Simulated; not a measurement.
# IrO₂ in the rutile structure (space group P4_2/mnm, No. 136)

```cif
data_Ir2O4
_chemical_formula_sum 'Ir2 O4'
_space_group_name_H-M_alt 'P 1'
_space_group_IT_number 1
_cell_length_a 4.48769
_cell_length_b 4.48769
_cell_length_c 3.16146
_cell_angle_alpha 90.000
_cell_angle_beta 90.000
_cell_angle_gamma 90.000
loop_
_space_group_symop_operation_xyz
  'x, y, z'
loop_
_atom_site_label
_atom_site_type_symbol
_atom_site_fract_x
_atom_site_fract_y
_atom_site_fract_z
_atom_site_occupancy
Ir1 Ir 0.00000 0.00000 0.00000 1
Ir2 Ir 0.50000 0.50000 0.50000 1
O1 O 0.30859 0.30859 0.00000 1
O2 O 0.80859 0.19141 0.50000 1
O3 O 0.19141 0.80859 0.50000 1
O4 O 0.69141 0.69141 0.00000 1
```

Computed with r2SCAN, spin-orbit coupling left out. Γ-centred 11×11×15 mesh, Fermi–Dirac width 0.05 eV.

```yaml
volume_per_atom: 10.61 Å³
density: 11.70 g/cm³
band_gap: zero
total_energy: -4361.179 eV/atom (σ→0; compares only within this code and set-up)
```

No phonon test of stability was made. No Hubbard U is applied, and correlation can decide whether such a compound is a metal. All final runs are without spin polarisation.
